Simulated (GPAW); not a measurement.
Checking a run of GPAW on Rb₂NaScF₆ (Fm-3m, 10 atoms in the cell). The aim is a self-consistent single point with DFT PBEsol, plane waves, GPAW PAW datasets PBEsol (made by gpaw-setup).

Cell that was meant: a = 6.1865 Å, b = 6.1865 Å, c = 6.1865 Å, α = 60.00°, β = 60.00°, γ = 60.00°.

Part of the input:

```python
calc = GPAW(mode={'name': 'pw', 'ecut': 900},
            xc='PBEsol',
            kpts={'size': (4, 4, 4), 'gamma': True},
            occupations={'name': 'fermi-dirac', 'width': 0.5},
            nbands=-6,
            convergence={'bands': -4},
            symmetry={'symmorphic': False, 'tolerance': 0.0005},
```

The program printed (abridged):

```
Input parameters:
  convergence: {bands: -4}
  kpts: {gamma: True,
         size: (4, 4, 4)}
  maxiter: 120
  mode: {ecut: 900,
   [... lines left out ...]
   9 F      4.374530    4.374530    6.708517    ( 0.0000,  0.0000,  0.0000)

Unit cell:
           periodic     x           y           z      points  spacing
  1. axis:    yes    0.000000    4.374530    4.374530    45     0.1123
  2. axis:    yes    4.374530    0.000000    4.374530    45     0.1123
  3. axis:    yes    4.374530    4.374530    0.000000    45     0.1123

  Lengths:   6.186520   6.186520   6.186520
  Angles:   60.000000  60.000000  60.000000

Effective grid spacing dv^(1/3) = 0.1225
     iter     time        total  log10-change:
                         energy   eigst   dens
iter:   1 --:--:--   -56.517458   +0.13
iter:   2 --:--:--   -55.726070   -0.75  -1.23
iter:   3 --:--:--   -53.452982   -0.30  -1.28
iter:   4 --:--:--   -53.385018   -0.43  -1.48
iter:   5 --:--:--   -54.808215   -0.25  -1.59
iter:   6 --:--:--   -53.363467   -0.81  -1.58
iter:   7 --:--:--   -53.420742   -0.67  -2.09
iter:   8 --:--:--   -53.300122   -1.58  -2.05
iter:   9 --:--:--   -53.329678   -1.97  -2.60
iter:  10 --:--:--   -53.316555c  -2.45  -2.36
   [... lines left out ...]
iter:  17 --:--:--   -53.304889c  -5.33  -3.87
iter:  18 --:--:--   -53.305003c  -6.05  -3.96
iter:  19 --:--:--   -53.304993c  -6.54  -4.07c
iter:  20 --:--:--   -53.304840c  -5.75  -4.16c
iter:  21 --:--:--   -53.304876c  -6.49  -4.36c
iter:  22 --:--:--   -53.304736c  -5.62  -4.39c
iter:  23 --:--:--   -53.304761c  -6.11  -4.47c
iter:  24 --:--:--   -53.304766c  -6.62  -4.86c
iter:  25 --:--:--   -53.304761c  -6.73  -4.90c
iter:  26 --:--:--   -53.304788c  -6.87  -4.96c
iter:  27 --:--:--   -53.304795c  -7.19  -5.13c
iter:  28 --:--:--   -53.304793c  -8.02c -5.49c
Converged after 28 iterations.

Dipole moment: (-0.000000, 0.000000, 0.000000) |e|*Ang

Energy contributions relative to reference atoms: (reference = -203514.020457)

Kinetic:        +47.341215
Potential:      -51.305808
External:        +0.000000
XC:             -49.487756
Entropy (-ST):   -0.062179
Local:           +0.178647
SIC:             +0.000000
--------------------------
Free energy:    -53.335882
Extrapolated:   -53.304793

Showing only first 2 kpts
 Kpt  Band  Eigenvalues  Occupancy
  0    37     -0.67988    1.99858
  0    38     -0.67987    1.99858
  0    39      6.06134    0.00392
  0    40      6.25861    0.00265

  1    37     -0.82377    1.99894
  1    38     -0.68601    1.99860
  1    39      6.28186    0.00253
  1    40      6.31964    0.00234

   [... lines left out ...]
Fermi level: 2.94545
Gap: 6.741 eV
   [... lines left out ...]
  5 F     0.22824   -0.00000    0.00000
  6 F     0.00000   -0.22824    0.00000
  7 F     0.00000    0.22824    0.00000
  8 F     0.00000    0.00000   -0.22824
  9 F    -0.00000    0.00000    0.22824

Stress tensor:
     0.022497     0.000000     0.000000
     0.000000     0.022497    -0.000000
     0.000000    -0.000000     0.022497
Stress (GPa, Voigt): [ 3.6043  3.6043  3.6043 -0.      0.      0.    ]
```

### Question
Can these results be used? Check the input.

### Answer
The run is not sound. The fault is a smearing width that is far too large. Even across this wide gap, a width of 0.5 eV puts about 0.004 electrons into the lowest conduction state at Γ, where an insulator should have none, and this slightly shifts the energy and forces. In a metal or a narrow-gap crystal the same width would do far more harm. To fix it, use fixed occupations (a width of zero) for this insulator. The run converged in 28 iterations without an error; against the sound input the free energy is nearly the same (within 1 meV/atom), the largest force goes from 0.241 to 0.228 eV/Å and the gap on the mesh moves little (6.740 to 6.741 eV).

The sound input it was made from differs as follows (other fixes are possible):
```diff
-            occupations={'name': 'fermi-dirac', 'width': 0.5},
+            occupations={'name': 'fermi-dirac', 'width': 0.0},
```

With that input, the run converged in 26 iterations: free energy E − TS (from the program's reference atoms) -53.3285 eV; top of the valence band (on the code's own zero) -0.68 eV; gap on the k-point mesh 6.74 eV; largest force (vector length) 0.241 eV/Å (DFT PBEsol, plane waves, GPAW PAW datasets PBEsol (made by gpaw-setup)).

On the sound input: the starting cell comes from a database of computed structures (which also holds hypothetical and non-ambient phases and stackings), without a prior relaxation at this level.
